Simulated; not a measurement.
Output of an unnamed-code run (abridged):

```
WARN basis.ecutwfc = 420 eV, the default
WARN dft: RAYON_NUM_THREADS=1 ignored (pool sized by the plan → 1); use --threads N
Pseudopotentials: kind: paw
Pseudopotential: Ti, paw, valence charge 12
Pseudopotential: Al, paw, valence charge 3
Crystal: 8 atoms, lattice volume = 127.600 Å³
Basis set: ecut = 420 eV, 2491 PW (Γ), exchange–correlation on 54×54×120 points (8 copies of the dense FFT grid, shifted against one another)
Bands: 34, of which v1, the nominal top of the filled ones, is band 26 counted from 1 (25 counted from 0)
Symmetry: 8 space group operations
Space group: Pmmm (ITA 47), of the structure as read, at distance tolerance 5.0e-5 Å
k-points: 32 of 108
PAW frozen core: Ti, regenerated for the run's functional, and the local potential with it
PAW frozen core: Al, regenerated for the run's functional, and the local potential with it
Initial density: superposition of atomic densities (chi_scale 0.1, normalization cell, long waves kept (reshape's long-wave potential 0.01 eV rms))
Initial wavefunctions: pseudopotential atomic-orbital guess
Eigensolver: davidson
Functional: x = pbesol(κ = 0.804, μ = 0.12345679012345678), c = pbesol(β = 0.046)
SCF iter   1: F=—  HF=-10048.864911 eV  |F-HF|=—  |Δ(HF+E_count)|=         —  Δρ=3.93e-2  dr2=3.45e0  ethr=3.10e-3  ⟨swp⟩=6.5  Hψ=4482  notcnv=0
all-band conjugate gradients solve this SCF's bands
preconditioner: auto → Kerker (q_TF=auto, 2.342 Å⁻¹)
SCF iter   2: F=—  HF=-10048.250990 eV  |F-HF|=—  |Δ(HF+E_count)|=   6.14e-1  Δρ=2.18e-2  dr2=1.43e0  ethr=3.10e-3  ⟨swp⟩=2.3  Hψ=1671  notcnv=0
SCF iter   3: F=—  HF=-10047.851409 eV  |F-HF|=—  |Δ(HF+E_count)|=   4.00e-1  Δρ=4.55e-3  dr2=4.21e-2  ethr=2.80e-3  ⟨swp⟩=2.4  Hψ=1675  notcnv=0
SCF iter   4: F=—  HF=-10047.836913 eV  |F-HF|=—  |Δ(HF+E_count)|=   1.45e-2  Δρ=1.13e-3  dr2=1.66e-3  ethr=8.26e-5  ⟨swp⟩=2.3  Hψ=1985  notcnv=0
SCF iter   5: F=—  HF=-10047.836405 eV  |F-HF|=—  |Δ(HF+E_count)|=   5.09e-4  Δρ=2.83e-4  dr2=1.17e-4  ethr=3.26e-6  ⟨swp⟩=2.1  Hψ=1493  notcnv=0
SCF iter   6: F=—  HF=-10047.836382 eV  |F-HF|=—  |Δ(HF+E_count)|=   2.23e-5  Δρ=5.64e-5  dr2=2.99e-6  ethr=2.30e-7  ⟨swp⟩=2.1  Hψ=1416  notcnv=0
SCF iter   7: F=—  HF=-10047.836243 eV  |F-HF|=—  |Δ(HF+E_count)|=   1.39e-4  Δρ=1.18e-5  dr2=1.78e-7  ethr=5.85e-9  ⟨swp⟩=2.1  Hψ=1831  notcnv=0
SCF iter   8: F=-10047.836243 eV  HF=-10047.836243 eV  |F-HF|=9.96e-9  |Δ(HF+E_count)|=   2.90e-8  Δρ=2.67e-6  dr2=1.22e-8  ethr=1.96e-10  ⟨swp⟩=5.2  Hψ=3679  notcnv=0
SCF 1 converged in 8 iterations: F = -10047.836243 eV  dr2 = 1.22e-8
SCF converged after 8 iterations
Free energy (F): -10047.836243 eV
Harris-Foulkes:  -10047.836243 eV  (|F-HF|=9.96e-9)
Internal energy: -10047.670193 eV  (E = F + TS)
E sigma→0 (E₀):  -10047.753218 eV
Entropy (-TS):   -0.166050 eV (-20.756 meV/atom)
Fermi energy:    10.369705 eV
--- Per-component energies (eV) ---
  E_band       = -487.010688
  E_kinetic    = 959.348579
  E_local      = -3704.901874  (includes V_loc(G=0)·N_el)
  E_nonlocal   = 239.436168
  E_hartree    = 1570.900272
  E_xc         = -534.763549
  E_vxc        = -584.235345  (∫ρ·V_xc dr)
  E_paw        = -5336.657681  (= ΣΔE_a)
  E_vpaw       = -538.461093  (= ΣTr[D̂ρ^β])
  E_aug_tail   = -0.000254  (compensation charges beyond the density's cutoff)
  E_ewald      = -3241.545704
  E_core_change = 0.513849  (= ΣΔE_core)
  E_smearing   = -0.166050  (= −TS)
  E_closure    = -0.000000  (closes the sum)
  Σ components = -10047.836243   (vs F -10047.836243, Δ=0.00e0)
--- Forces (eV/Å), atoms counted from 1 ---
  atom   1  Ti     0.00000000     0.00000000    -0.04116681
  atom   2  Ti     0.00000000     0.00000000     0.04116681
  atom   3  Ti     0.00000000     0.00000000     0.00000000
  atom   4  Al     0.00000000     0.00000000     0.00000000
  atom   5  Al     0.00000000     0.00000000     0.00000000
  atom   6  Al     0.00000000     0.00000000     0.00000000
  atom   7  Al     0.00000000     0.00000000    -0.05112713
  atom   8  Al     0.00000000     0.00000000     0.05112713
  max |Σ_I F_I| component: 6.94e-18 eV/Å
--- Stress (GPa, compression-positive) ---
       -1.886809       0.000000       0.000000
        0.000000      -2.327397       0.000000
        0.000000       0.000000      -2.138490
  P = ⅓ Tr σ = -2.1176 GPa (-21.176 kbar)
  The stress holds the Pulay correction. Without it, at fixed plane waves, as pw.x and ABINIT print it: P = -2.1467 GPa
--- Band table (eV; the first three rows and the last of 32) ---
  k-point 0: bands = ["-46.0680", "-46.0617", "-45.9044", "-22.5404", "-22.5318", "-22.4863", "-22.4693", "-22.4425", "-22.4201", "-22.4052", "-22.2145", "-22.1667", "0.4848", "2.8563", "3.1410", "7.3820", "8.0698", "8.3791", "8.5970", "8.7478", [...]
  k-point 1: bands = ["-46.0675", "-46.0622", "-45.9044", "-22.5396", "-22.5327", "-22.4963", "-22.4686", "-22.4303", "-22.4209", "-22.4052", "-22.2143", "-22.1690", "0.6525", "1.8785", "4.5797", "6.3518", "8.1410", "8.3790", "8.7002", "8.7264", [...]
  k-point 2: bands = ["-46.0678", "-46.0615", "-45.9043", "-22.5447", "-22.5357", "-22.4860", "-22.4689", "-22.4421", "-22.4198", "-22.4090", "-22.2143", "-22.1664", "0.7430", "3.0558", "3.3724", "6.4629", "7.5429", "8.0585", "8.3557", "8.7878", [...]
  k-point 31: bands = ["-46.0609", "-46.0603", "-45.9086", "-22.5467", "-22.5450", "-22.5134", "-22.5109", "-22.4389", "-22.4321", "-22.4263", "-22.1935", "-22.1551", "4.1125", "4.7649", "5.0429", "5.1166", "5.2008", "6.2056", "7.4762", "7.4989", [...]
```

The structure:

```
CELL_PARAMETERS angstrom
      3.91154     0.00000     0.00000
      0.00000     4.02478     0.00000
      0.00000     0.00000     8.10511
ATOMIC_POSITIONS crystal
  Ti 0.00000 0.50000 0.26507
  Ti 0.00000 0.50000 0.73493
  Ti 0.50000 0.50000 0.00000
  Al 0.00000 0.00000 0.00000
  Al 0.00000 0.00000 0.50000
  Al 0.50000 0.50000 0.50000
  Al 0.50000 0.00000 0.24223
  Al 0.50000 0.00000 0.75777
```

Problem. Write an input that gives this output.

Solution. Other spellings and defaults could give the same log, and not every line can be read from it. The input that was run (DFT, PBEsol, plane waves, PAW files made with PBE):

Unnamed-code input:
```yaml
# Ti3Al5
crystal:
  lattice:
    - [3.91154300, 0.00000000, 0.00000000]
    - [0.00000000, 4.02477800, 0.00000000]
    - [0.00000000, 0.00000000, 8.10511500]
  atoms:
    - { symbol: Ti, position: [0.00000000, 0.50000000, 0.26507000] }
    - { symbol: Ti, position: [0.00000000, 0.50000000, 0.73493000] }
    - { symbol: Ti, position: [0.50000000, 0.50000000, 0.00000000] }
    - { symbol: Al, position: [0.00000000, 0.00000000, 0.00000000] }
    - { symbol: Al, position: [0.00000000, 0.00000000, 0.50000000] }
    - { symbol: Al, position: [0.50000000, 0.50000000, 0.50000000] }
    - { symbol: Al, position: [0.50000000, 0.00000000, 0.24223000] }
    - { symbol: Al, position: [0.50000000, 0.00000000, 0.75777000] }
kpoints:
  mp_grid:
    grid: [6, 6, 3]
hamiltonian:
  xc: pbesol
  pseudopotentials:
    paw: { folder: ./paw }
    kind: paw
scf:
  occupations:
    method: fermi_dirac
    width: 0.1 eV
output:
  forces: true
  eigenvalues: true
  stress: true
```

The starting cell comes from a database of computed structures (which also holds hypothetical and non-ambient phases and stackings), without a prior relaxation at this level. Its lattice was rescaled by a random factor within 2.5 % of one. Spin polarisation is off. The unnamed code's pressure includes its estimate of the finite-basis (Pulay) stress.

The unnamed code is a first-principles code.
